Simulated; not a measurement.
Response to strain in Pd

Start from Pd in the fcc (Cu type) structure (space group Fm-3m, No. 225; a = 3.945 Å; relaxed with 0.1 eV smearing). Axes: x, y, z lie along the cube axes.

Strains are applied to the cell and any free atomic positions relax; under biaxial strain the out-of-plane vector relaxes too.

Computed with PBE, scalar-relativistic without spin-orbit coupling.

Candidates:
(a) biaxial strain +0.42 %, plane normal [111], relaxed out of plane
(b) biaxial strain −0.83 %, plane normal [111], relaxed out of plane
(c) biaxial strain +0.83 %, plane normal [111], relaxed out of plane
(d) biaxial strain −1.25 %, plane normal [111], relaxed out of plane

Order them by out-of-plane strain, lowest first.

(c) biaxial strain +0.83 %, plane normal [111], relaxed out of plane (-0.74 %), (a) biaxial strain +0.42 %, plane normal [111], relaxed out of plane (-0.38 %), (b) biaxial strain −0.83 %, plane normal [111], relaxed out of plane (+0.75 %), (d) biaxial strain −1.25 %, plane normal [111], relaxed out of plane (+1.14 %)

Whether these cells are dynamically stable was not tested. The final runs are not spin-polarised.
